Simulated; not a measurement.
Worked example: self-consistent single point of a (100) slab of Pb (cut from a parent of space group no. 225; 4 atoms in the cell).

Method of the run: PBE, PAW files (plane waves).

```
CELL_PARAMETERS angstrom
      3.46884     0.00000     0.00000
     -3.46884     3.46884     0.00000
      0.00000     0.00000    23.48430
ATOMIC_POSITIONS crystal
  Pb 0.00000 0.00000 0.44689
  Pb 0.00000 0.50000 0.34065
  Pb 0.00000 0.00000 0.65935
  Pb 0.00000 0.50000 0.55311
```

Reference input (self-consistent single point, DFT, PBE, plane waves, PAW files): basis.ecutwfc = 30.9 Ry; kpoints.mp_grid.grid = 11 11 1; hamiltonian.xc = pbe; hamiltonian.pseudopotentials = {kind: paw} (the program's default PAW files); scf.occupations.method = cold; scf.occupations.width = 0.0037 Ry; efield.axis = 3; efield.dipole_correction = true. This run's input differs from it in these lines:

Input:
```diff
@@ -22,3 +22,3 @@
 scf:
-  occupations: { method: cold, width: 0.0037 Ry }
+  occupations: { method: cold, width: 0.022 Ry }
 output:
```

Log, with long lists cut:

```
SCF iter   1: F=—  HF=-47634.927320 eV  |F-HF|=—  |Δ(HF+E_count)|=         —  Δρ=6.31e-3  dr2=7.67e-1  ethr=1.29e-3  p=0.000 e·Å  D=5.90e-14 V/Å  ΔV_dip=-0.00 eV  dr2_dipole=9.34e-10  V_vac-E_F(+/−)=4.81/4.81 eV  ⟨swp⟩=1.0  Hψ=3973  notcnv=0
all-band conjugate gradients solve this SCF's bands
efield: sawtooth ramp at fractional position 0.9500 (placed from the atoms, in the widest stretch of the axis that holds none …
   [... lines left out ...]
SCF iter   7: F=—  HF=-47634.809004 eV  |F-HF|=—  |Δ(HF+E_count)|=   1.53e-6  S|Δr|=    0.00e0  Δρ=7.80e-6  dr2=4.14e-7  ethr=4.65e-9  p=0.000 e·Å  D=3.55e-8 V/Å  ΔV_dip=-0.00 eV  dr2_dipole=4.48e-13  V_vac-E_F(+/−)=3.72/3.72 eV  ⟨swp⟩=3.1  Hψ=1460  [...]
SCF iter   8: F=-47634.809004 eV  HF=-47634.809004 eV  |F-HF|=2.72e-8  |Δ(HF+E_count)|=   2.40e-8  S|Δr|=    0.00e0  Δρ=2.67e-6  dr2=5.67e-8  ethr=1.79e-10  p=0.000 e·Å  D=1.91e-9 V/Å  ΔV_dip=-0.00 eV  dr2_dipole=3.68e-15  V_vac-E_F(+/−)=3.72/3.72 [...]
SCF 1 converged in 8 iterations: F = -47634.809004 eV  dr2 = 5.67e-8
Stability not checked (fill_not_monotonic)
Free energy (F): -47634.809004 eV
Internal energy: -47634.808327 eV  (E = F + TS)
E sigma→0 (E₀):  -47634.808778 eV
Entropy (-TS):   -0.000677 eV (-0.169 meV/atom)
Fermi energy:    2.693108 eV
Dipole field:    D = 0.000000 V/Å  (p = 0.000000 e·Å, saw-weighted, corrected)
Work function:   Φ+ = 3.7226 eV   Φ− = 3.7226 eV
Levels:          The Fermi level and band energies are counted from a zero that moves with the ramp; work functions are not
--- Forces (eV/Å), atoms counted from 1 ---
  atom   1  Pb     0.00000000     0.00000000    -0.48907522
  atom   2  Pb    -0.00000000     0.00000000     0.10645305
  atom   3  Pb    -0.00000000     0.00000000    -0.10645308
  atom   4  Pb    -0.00000000     0.00000000     0.48907525
```

The run converged in 8 iterations. Against the reference run the free energy stays essentially unchanged (within 1 meV/atom) and the largest force goes from 0.531 to 0.489 eV/Å. Both runs use the same 11 × 11 × 1 mesh, which is coarse for a metal at the narrower width, so the change in force may come from k-point sampling as much as from the smearing itself. A denser mesh would tell the two apart.

The starting cell comes from a database of computed structures (which also holds hypothetical and non-ambient phases and stackings), without a prior relaxation at this level. The slab is cut from that crystal, and its faces are unrelaxed. Its lattice was rescaled in the plane by a random factor within 2.5 % of one.
